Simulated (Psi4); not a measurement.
Psi4 1.11, B3LYP/def2-svp, scf_type pk: C[Si](C)(N)O[SiH2]F, 17 atoms. The geometry is a generated start, not checked to be a minimum at this level.

| Quantity | Result |
|---|---|
| task | energy |
| method | b3lyp |
| basis | def2-svp |
| memory | 7 GB |
| e_convergence | 1e-08 |
| d_convergence | 1e-07 |
| guess | auto, which took SAD (default) |
| diis_max_vecs | 10 (default) |
| scf_initial_accelerator | adiis (default) |
| dft_radial_points | 75 (default) |
| dft_spherical_points | 302 (default) |
| basis functions | 156 |
| grid points | 360931 |

```xyz
17

C     -1.7096     0.7956    -0.1014
Si    -0.3012    -0.4184    -0.1882
C     -0.0466    -1.2297     1.4649
N     -0.6811    -1.6143    -1.3410
O      1.0756     0.2652    -0.7952
Si     2.2471     1.3297    -0.3143
F      1.5219     2.6272     0.2858
H     -1.8937     1.2553    -1.0773
H     -1.4903     1.5968     0.6111
H     -2.6332     0.3044     0.2201
H     -0.9538    -1.7464     1.7935
H      0.2115    -0.4901     2.2291
H      0.7627    -1.9652     1.4233
H     -1.6331    -1.9466    -1.2111
H     -0.6444    -1.2036    -2.2708
H      3.0839     1.7257    -1.4726
H      3.0843     0.7144     0.7441
```
Charge 0, spin multiplicity 1.

The reference run uses exact four-centre integrals (scf_type = pk). Single runs; times are not shown.

Settings tried, all else as in the reference:
- scf_type = mem_df
- scf_type = dfdirj+cosx, cosx_radial_points_final = 25, cosx_spherical_points_final = 50
- scf_type = cd, cholesky_tolerance = 0.01
- scf_type = cd, cholesky_tolerance = 0.0001 (default)
- scf_type = dfdirj+cosx, cosx_radial_points_final = 75, cosx_spherical_points_final = 302
- scf_type = dfdirj+cosx, cosx_radial_points_final = 50, cosx_spherical_points_final = 194
- scf_type = dfdirj+link
- scf_type = dfdirj+snlink
- scf_type = dfdirj+cosx
- scf_type = cd, cholesky_tolerance = 1e-05
- scf_type = cd, cholesky_tolerance = 0.001
- scf_type = cd, cholesky_tolerance = 1e-06

Task: Which settings reproduce the reference to 1.0 meV/atom in energy?

Result: Within it: scf_type = cd, cholesky_tolerance = 1e-06; scf_type = mem_df; scf_type = cd, cholesky_tolerance = 1e-05; scf_type = dfdirj+cosx, cosx_radial_points_final = 75, cosx_spherical_points_final = 302; scf_type = dfdirj+link; scf_type = dfdirj+snlink; scf_type = dfdirj+cosx, cosx_radial_points_final = 50, cosx_spherical_points_final = 194; scf_type = dfdirj+cosx. At the edge (between 0.75 and 1.33 times the tolerance): scf_type = cd, cholesky_tolerance = 0.01. Outside: scf_type = cd, cholesky_tolerance = 0.0001 (default); scf_type = dfdirj+cosx, cosx_radial_points_final = 25, cosx_spherical_points_final = 50; scf_type = cd, cholesky_tolerance = 0.001.

| setting | energy against the reference |
|---|---|
| scf_type = cd, cholesky_tolerance = 1e-06 | −0.025 meV/atom |
| scf_type = mem_df | −0.18 meV/atom |
| scf_type = cd, cholesky_tolerance = 1e-05 | −0.20 meV/atom |
| scf_type = dfdirj+cosx, cosx_radial_points_final = 75, cosx_spherical_points_final = 302 | −0.28 meV/atom |
| scf_type = dfdirj+link | −0.30 meV/atom |
| scf_type = dfdirj+snlink | −0.30 meV/atom |
| scf_type = dfdirj+cosx, cosx_radial_points_final = 50, cosx_spherical_points_final = 194 | −0.31 meV/atom |
| scf_type = dfdirj+cosx | −0.37 meV/atom |
| scf_type = cd, cholesky_tolerance = 0.01 | +1.1 meV/atom |
| scf_type = cd, cholesky_tolerance = 0.0001 (default) | −2.3 meV/atom |
| scf_type = dfdirj+cosx, cosx_radial_points_final = 25, cosx_spherical_points_final = 50 | +4.5 meV/atom |
| scf_type = cd, cholesky_tolerance = 0.001 | −4.9 meV/atom |

Total energies are compared; such shifts often cancel in part in energy differences. The DFDIRJ builders fit J, which adds its shift to that of exchange. Psi4 runs the final COSX grid once, on the density of the start grid. Also tried and not ranked: scf_type = direct (same energy as a listed run). The tolerance is a choice made for this comparison.
